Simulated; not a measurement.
Consider PbI2 in the CdI2 type structure (space group P-3m1, No. 164; layered).

```
PbI2
1.0
    4.43893     0.00000     0.00000
   -2.21947     3.84423     0.00000
    0.00000     0.00000     6.74134
Pb I
1 2
Direct
  0.00000   0.00000   0.00000
  0.33333   0.66667   0.28024
  0.66667   0.33333   0.71976
```

Cartesian axes are those of the cell as printed.

Levels (PAW): PBEsol-D3(BJ) (420 eV, without spin-orbit coupling); HSE06 (420 eV, spin-orbit coupling left out).

Its gap is 1.92 eV with PBEsol-D3(BJ) and 2.69 eV with HSE06.

One thing is altered: uniaxial strain ε_zz = +4.71 %, all other strain components held at zero, atoms relaxed at fixed cell.

With PBEsol-D3(BJ) the gap becomes 2.10 eV.

If the HSE06 correction stayed the same, what would the HSE06 gap be, and what does the HSE06 run give?

A rigid correction of +0.77 eV gives 2.87 eV. The HSE06 run gives 2.88 eV, so the two effects roughly add.

Single points use the geometry relaxed with PBEsol-D3(BJ). HSE06 was sampled on its mesh, a few special points and the semilocal edge points, so its gap is an upper bound. Spin-orbit coupling, missing from the scalar runs, can matter with I and Pb. No phonon test of stability was made.
